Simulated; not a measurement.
## Eu under a change: Eu → Y

Consider Eu in the bcc (W type) structure (space group Im-3m, No. 229; a = 4.381 Å; ferromagnetic).

Perturbation: every Eu is replaced by Y, then cell and atoms are relaxed.

The values are results of PBE (PAW, scalar-relativistic without spin-orbit coupling), earlier PAW set, not measurements. Settings: 16×16×16 k-points, 0.05 eV Fermi–Dirac smearing, for the changed cell.

```csv
quantity,base,changed,shift
lattice parameter a,438.1 pm,404.1 pm,-33.95 pm
space group,Im-3m (No. 229),Im-3m (No. 229),–
band gap,zero,zero,–
```

Final structure:

```
Y
1.0
   -2.02062     2.02062     2.02062
    2.02062    -2.02062     2.02062
    2.02062     2.02062    -2.02062
Y
1
Direct
  0.00000   0.00000   0.00000
```

Cost of the whole job for the changed cell (relaxation, final SCF and bands): about 30 core-seconds (a rough figure).

The magnetic state is the one reached from the starting moments; the real material's order can differ, and small cells can't hold many antiferromagnetic ones. The state of the 4f shell was not checked for lower solutions. Whether these cells are dynamically stable was not tested. As relaxed here, Y is a hypothetical phase, not in the database extracts checked. Spin-polarised in the final run: base; the other runs are not. Y has a high density of states at the Fermi level and may be magnetic at this level.
